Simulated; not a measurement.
A 32-atom cell of Cd(Se,Te) started in the zinc blende structure, site fractions Se 0.625, Te 0.375, short-range order -0.02 among the nearest mixed sites (0 is random, a negative value favours unlike neighbours), space group P1 at the end. The mixed sublattice has 16 sites.

The mixing enthalpy is taken against the end members in the zinc blende type (which need not be the stable form of CdSe), relaxed in the same cell and mesh.

Computed with PBE (plane waves to 420 eV, PAW). No spin–orbit coupling; with elements this heavy it can move edges by tenths of an eV. Its k-point mesh 3×3×3, Fermi–Dirac width 0.01 eV.

```tsv
cell	energy at zero smearing (eV)	PBE gap (eV)
CdSe	-219596.740	0.495
CdTe	-243765.424	0.583
Cd8Se5Te3	-228659.707	0.401
```

**Question.** Work out the mixing enthalpy per mixed site and the interaction parameter Ω of a regular solution, and the gap bowing b.

**Answer.** With x = 6/16 of the second end member, ΔH = [-228659.707 − 10/16 × (-219596.740) − 6/16 × (-243765.424)] / 16 = 18.1 meV against the separate end members. Ω = ΔH / x(1 − x) = 77 meV. b = [10/16 × 0.495 + 6/16 × 0.583 − 0.401] / x(1 − x) = 0.54 eV, from this one cell.
